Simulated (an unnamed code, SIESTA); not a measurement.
# Code comparison for SnF₃ (Fm-3m, 8 atoms in the cell)

Self-consistent single point.

```
SnF3
1.0
    0.00000     4.31244     4.31244
    4.31244     0.00000     4.31244
    4.31244     4.31244     0.00000
Sn F
2 6
Direct
  0.50000   0.50000   0.50000
  0.00000   0.00000   0.00000
  0.72819   0.27181   0.72819
  0.27181   0.72819   0.27181
  0.72819   0.27181   0.27181
  0.27181   0.72819   0.72819
  0.72819   0.72819   0.27181
  0.27181   0.27181   0.72819
```

Shared settings, as the unnamed code writes them: kpoints.mp_grid.grid = 6 6 6; magnetization.spin_orbit = true; scf.occupations.method = fermi_dirac; scf.occupations.width = 0.0037 Ry. Potentials and cutoffs stand in the table.

```
code                                                                                                                                                               model  pressure (GPa)  largest force (eV/Å)  gap on the mesh (eV)       cutoff
------  ----------------------------------------------------------------------------------------------------------------------------------------------------------------  --------------  --------------------  --------------------  -----------
SIESTA  GGA PBEsol with spin-orbit coupling, numerical atomic orbitals DZP, PseudoDojo PBEsol fully relativistic norm-conserving potentials (rewritten from UPF to PSML)               –                 0.657                 2.794  grid 400 Ry
unnamed                                                                                                         PBEsol with spin-orbit coupling, PAW files made with PBE            1.71                 0.308                 2.823      default
```

A dash marks a value that a program does not give, or that is left out as unsure.

Gaps are read on the mesh. The unnamed code's pressure is given without the Pulay correction for the finite plane-wave cutoff; with it, the pressure is 1.99 GPa.

The spread over the programs that give each value: largest force within 0.349 eV/Å; gap on the mesh within 0.029 eV.

SIESTA uses small atom-centred bases, whose incompleteness enters pressures, forces and empty levels differently from a plane-wave cutoff.

The starting cell comes from a database of computed structures (which also holds hypothetical and non-ambient phases and stackings), without a prior relaxation at this level. Its lattice was rescaled by a random factor within 2.5 % of one.

Keys are those of the unnamed code.
